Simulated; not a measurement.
Given:

```xyz
14
Lattice="-3.2074 3.2074 3.2074 3.2074 -3.2074 3.2074 3.2074 3.2074 -3.2074" Properties=species:S:1:pos:R:3 pbc="T T T"
N      1.7954     1.7954     1.7954
N      0.1917    -0.1917     3.0157
N      1.4120     4.6194    -1.4120
N      3.0157     0.1917    -0.1917
N     -1.4120     1.4120     4.6194
N      0.1917     0.1917     0.1917
N      4.6194    -1.4120     1.4120
N     -0.1917     3.0157     0.1917
Si     2.4056     3.2074    -1.6037
Si    -1.6037     2.4056     3.2074
Si     0.8019     3.2074     1.6037
Si     1.6037     0.8019     3.2074
Si     3.2074    -1.6037     2.4056
Si     3.2074     1.6037     0.8019
```

No spin polarisation.

Level of theory: DFT with PBEsol, PAW potentials and a 420 eV plane-wave cutoff, without spin-orbit coupling. k-mesh 6×6×6 (Γ-centred); smearing 0.05 eV (Fermi–Dirac).

Problem. Estimate the band gap.

Solution. 4.00 eV.

Problem. What is the computed width of the top valence band?

Solution. 1.25 eV.

Problem. Estimate the electron mass.

Solution. 0.76 mₑ along k, 0.49 mₑ across (off the special points).

Problem. Predict the gap character.

Solution. Indirect, k = (0, 1/3, 1/3) in the run's primitive reciprocal basis → Γ–H (50 % along).

Load acts through the strain it causes; cell and atoms are relaxed under it. Effective masses come from finite differences of ±0.01 Å⁻¹. Along k means along the line from Γ to the band edge. The band edges are the highest filled and lowest empty levels among the sampled k-points (the mesh and a band path in steps of 1/8 of Γ–H), so the true extrema can lie between these points. Stability against distortions was not tested. Competing high-pressure phases were not computed. The cell was made from a cubic Si3N4 structure (space group I-43d, No. 220), which is not the known α, β or spinel phase, by this change: pressure 5 GPa.
